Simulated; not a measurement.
# (CaS)3/(CaSe)5 rock salt (110) superlattice on CaSe

A (110) superlattice of 3 layers of CaS and 5 of CaSe (both in the rock salt type), in-plane lattice that of CaSe; the cell holds Ca8S3Se5.

Calculation: PBE (plane waves to 420 eV, PAW). Spin–orbit coupling is left out; PBE gaps are too small against experiment. Its k-point mesh 6×4×2, Fermi–Dirac width 0.01 eV.

* **period**: 16.45 Å
* **in-plane lattice vector**: 4.213 Å
* **strain of bulk CaS held on this lattice, in plane and along the normal**: +4.30 %, then -2.26 %
* **PBE gap of the superlattice over the mesh and listed points off it**: 2.16 eV

```
CELL_PARAMETERS angstrom
      4.21250     0.00000     0.00000
      0.00000     5.95722     0.00000
      0.00000     0.00000    16.45255
ATOMIC_POSITIONS crystal
  Ca 0.00000 0.00000 0.00090
  S  0.00000 0.50000 0.99909
  Ca 0.50000 0.50000 0.11951
  S  0.50000 0.00000 0.11951
  Ca 0.00000 0.00000 0.23812
  S  0.00000 0.50000 0.23994
  Ca 0.50000 0.50000 0.36148
  Se 0.50000 0.00000 0.36458
  Ca 0.00000 0.00000 0.49216
  Se 0.00000 0.50000 0.49094
  Ca 0.50000 0.50000 0.61951
  Se 0.50000 0.00000 0.61951
  Ca 0.00000 0.00000 0.74686
  Se 0.00000 0.50000 0.74808
  Ca 0.50000 0.50000 0.87754
  Se 0.50000 0.00000 0.87444
```
